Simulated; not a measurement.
# (CsPbBr3)n/(CsSnBr3)m (001) superlattices, cubic perovskite type

Atoms and period relaxed at a fixed in-plane lattice; gaps on the mesh and listed points. The cubic band edges at R fold to (½,½,0) for even n+m, which was sampled, but to (½,½,½) for odd n+m, which was not: gaps of rows with odd n+m are therefore too high and can't be compared with the others. Materials are held in the type named, stable or not. Perovskites are cubic and untilted by symmetry.

Computed with PBE (plane waves to 420 eV, PAW). Scalar-relativistic, without spin–orbit coupling, which would lower the conduction edge strongly, most of all in the lead layers.

```json
[
 {"n/m": "(1) 1/3", "in-plane lattice": "CsPbBr3", "period (Å)": "23.58", "PBE gap (eV)": "0.90"},
 {"n/m": "(2) 2/2", "in-plane lattice": "CsPbBr3", "period (Å)": "23.72", "PBE gap (eV)": "1.07"},
 {"n/m": "(3) 2/7", "in-plane lattice": "CsPbBr3", "period (Å)": "53.01", "PBE gap (eV)": "0.89"},
 {"n/m": "(4) 4/4", "in-plane lattice": "CsPbBr3", "period (Å)": "47.36", "PBE gap (eV)": "0.94"},
 {"n/m": "(5) 6/4", "in-plane lattice": "CsPbBr3", "period (Å)": "59.37", "PBE gap (eV)": "0.95"},
 {"n/m": "(6) 1/4", "in-plane lattice": "CsSnBr3", "period (Å)": "29.61", "PBE gap (eV)": "1.00"},
 {"n/m": "(7) 2/3", "in-plane lattice": "CsSnBr3", "period (Å)": "29.78", "PBE gap (eV)": "1.04"},
 {"n/m": "(8) 2/5", "in-plane lattice": "CsSnBr3", "period (Å)": "___", "PBE gap (eV)": "0.88"},
 {"n/m": "(9) 3/7", "in-plane lattice": "CsSnBr3", "period (Å)": "59.37", "PBE gap (eV)": "___"},
 {"n/m": "(10) 4/4", "in-plane lattice": "CsSnBr3", "period (Å)": "47.80", "PBE gap (eV)": "0.87"},
 {"n/m": "(11) 5/5", "in-plane lattice": "CsSnBr3", "period (Å)": "59.65", "PBE gap (eV)": "0.83"},
 {"n/m": "(12) 6/2", "in-plane lattice": "CsSnBr3", "period (Å)": "48.02", "PBE gap (eV)": "1.04"},
 {"n/m": "(13) 4/4", "in-plane lattice": "CsSnBr3 +3 %", "period (Å)": "47.28", "PBE gap (eV)": "1.00"},
 {"n/m": "(14) 4/4", "in-plane lattice": "CsSnBr3 -3 %", "period (Å)": "48.23", "PBE gap (eV)": "0.43"}
]
```

Question: Complete the blanks.

Answer: 
- (8) 2/5, period (Å): 41.57
- (9) 3/7, PBE gap (eV): 0.76
